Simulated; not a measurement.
Starting structure for a constructed model of the (110) surface of bcc W, a pseudomorphic layer of Co in the host's stacking (bottom of the slab: a bare face, its two planes held).

```yaml
crystal:
  lattice:
    - [2.75768, 0.00000, 0.00000]
    - [-0.91923, 2.59996, 0.00000]
    - [0.00000, 0.00000, 30.00000]
  atoms:
    - { symbol: W, position: [0.50000, 0.50000, 0.26999] }
    - { symbol: W, position: [0.00000, 0.00000, 0.34504] }
    - { symbol: W, position: [0.50000, 0.50000, 0.42010] }
    - { symbol: W, position: [0.00000, 0.00000, 0.49515] }
    - { symbol: W, position: [0.50000, 0.50000, 0.57020] }
    - { symbol: W, position: [0.00000, 0.00000, 0.64526] }
    - { symbol: Co, position: [0.50000, 0.50000, 0.73001] }
```

Level of theory: PBE (plane waves to 420 eV, PAW).

Slab: 7 atoms, 13.8 Å thick at the start with caps and adatoms (thin: gaps and levels are the slab's own); k 14x14x1, smearing 0.1 eV, dipole-corrected; 2 atoms held, the rest relaxed; held to the start's symmetry, so lower structures may exist; spin-polarised, no spin-orbit, no U. Held atoms (counted from 1): 1, 2.

Question: Which atoms move most when this structure relaxes, how far, and what energy is gained?

Answer: the energy falls by 0.81 eV. It is one candidate, not shown to be the stable structure of the face. Moves over a fifth of the largest (Å, atoms counted from 1):

| atom | Δx | Δy | Δz |
|---|---|---|---|
| Co7 | 0.00 | 0.00 | -0.66 |

Path of the relaxation:

| step | E − E_final (eV) | largest force component (eV/Å) |
|---|---|---|
| 1 | 0.808 | 1.697 |
| 2 | 0.330 | 1.435 |
| 3 | 0.075 | 0.618 |
| 4 | 0.009 | 0.196 |
| 5 | 0.000 | 0.013 |
| 6 | 0.000 | 0.013 |
